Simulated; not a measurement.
## MoTe2, response to strain

Consider MoTe2 in the 2H-MoS2 type structure (space group P6_3/mmc, No. 194; layered, stacked along the Cartesian z axis).

```
MoTe2
1.0
    3.49670     0.00000     0.00000
   -1.74835     3.02823     0.00000
    0.00000     0.00000    13.69730
Mo Te
2 4
Direct
  0.33333   0.66667   0.75000
  0.66667   0.33333   0.25000
  0.33333   0.66667   0.11734
  0.66667   0.33333   0.61734
  0.66667   0.33333   0.88266
  0.33333   0.66667   0.38266
```

Cartesian axes are those of the cell as printed.

Strains are applied to the cell and any free atomic positions relax.

All numbers come from PBE-D3(BJ) (PAW, no SOC), earlier PAW set.

| case | largest internal atomic displacement | gap character | volume per atom |
|---|---|---|---|
| base | – | indirect, Γ → K–Γ (44 % along) | 24.17 Å³ |
| isotropic strain −2.54 % | 0.067 Å | indirect, K–Γ (81 % along) → K–Γ (44 % along) | 22.38 Å³ |
| isotropic strain −1.26 % | 0.034 Å | indirect, K–Γ (81 % along) → K–Γ (44 % along) | 23.27 Å³ |
| isotropic strain −0.62 % | 0.017 Å | indirect, K–Γ (81 % along) → K–Γ (44 % along) | 23.73 Å³ |
| tensor shear ε_yz = −0.45 % | 0.015 Å | indirect, Γ → Γ–C (56 % along) | 24.17 Å³ |

With Te present, leaving out spin-orbit coupling can change the band edges. Stability against distortions was not tested. The program warned that a D3 coordination switch lies within reach, so dispersion energies are less smooth here. k-point labels follow each cell's own Brillouin zone.
